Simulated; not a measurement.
Starting structure for the (111)B surface of zinc-blende CdTe, Te-terminated, OH on every top atom (bottom of the slab: 2 H on 4 bottom sites).

```
CELL_PARAMETERS angstrom
      9.36209     0.00000     0.00000
     -4.68105     8.10781     0.00000
      0.00000     0.00000    33.00000
ATOMIC_POSITIONS crystal
  Cd 0.33333 0.16667 0.29952
  Cd 0.83333 0.16667 0.29952
  Cd 0.33333 0.66667 0.29952
  Cd 0.83333 0.66667 0.29952
  Te 0.16667 0.33333 0.32847
  Te 0.66667 0.33333 0.32847
  Te 0.16667 0.83333 0.32847
  Te 0.66667 0.83333 0.32847
  Cd 0.16667 0.33333 0.41534
  Cd 0.66667 0.33333 0.41534
  Cd 0.16667 0.83333 0.41534
  Cd 0.66667 0.83333 0.41534
  Te 0.00000 0.00000 0.44429
  Te 0.50000 0.00000 0.44429
  Te 0.00000 0.50000 0.44429
  Te 0.50000 0.50000 0.44429
  Cd 0.00000 0.00000 0.53116
  Cd 0.50000 0.00000 0.53116
  Cd 0.00000 0.50000 0.53116
  Cd 0.50000 0.50000 0.53116
  Te 0.33333 0.16667 0.56011
  Te 0.83333 0.16667 0.56011
  Te 0.33333 0.66667 0.56011
  Te 0.83333 0.66667 0.56011
  Cd 0.33333 0.16667 0.64698
  Cd 0.83333 0.16667 0.64698
  Cd 0.33333 0.66667 0.64698
  Cd 0.83333 0.66667 0.64698
  Te 0.16667 0.33333 0.67593
  Te 0.66667 0.33333 0.67593
  Te 0.16667 0.83333 0.67593
  Te 0.66667 0.83333 0.67593
  H  0.33333 0.16667 0.24467
  H  0.83333 0.66667 0.24467
  O  0.16667 0.33333 0.73775
  H  0.24998 0.33333 0.75533
  O  0.66667 0.33333 0.73775
  H  0.74998 0.33333 0.75533
  O  0.16667 0.83333 0.73775
  H  0.24998 0.83333 0.75533
  O  0.66667 0.83333 0.73775
  H  0.74998 0.83333 0.75533
```

The numbers are results of PBE (plane waves to 420 eV, PAW), not measurements.

Set-up: 42 atoms, 16.9 Å thick at the start with caps and adatoms; mesh 3x3x1; 0.025 eV smearing; dipole correction on; 8 atoms held, the rest relaxed; no symmetry held; no spin (no spin-polarised run to compare, though such a face may carry moments), no spin-orbit, no U. Held atoms (counted from 1): 9, 10, 11, 12, 13, 14, 15, 16.

Which atoms move most when this structure relaxes, how far, and what energy is gained?

the energy falls by 2.58 eV. It is one candidate, not shown to be the stable structure of the face. Moves over a fifth of the largest (Å, atoms counted from 1):

```
atom     Δx    Δy     Δz
----  -----  ----  -----
H38   -2.64  1.85  -0.80
H40   -2.64  1.85  -0.80
O37   -1.93  0.87  -0.32
O39   -1.93  0.87  -0.32
H36    0.51  0.21  -0.86
H42    0.51  0.21  -0.86
Cd2   -0.03  0.02   0.71
Cd3   -0.03  0.02   0.71
```

Path of the relaxation:

| step | E − E_final (eV) |
|---|---|
| 1 | 2.579 |
| 6 | 0.968 |
| 12 | 0.787 |
| 17 | 0.457 |
| 22 | 0.215 |
| 27 | 0.149 |
| 32 | 0.011 |
| 37 | 0.000 |
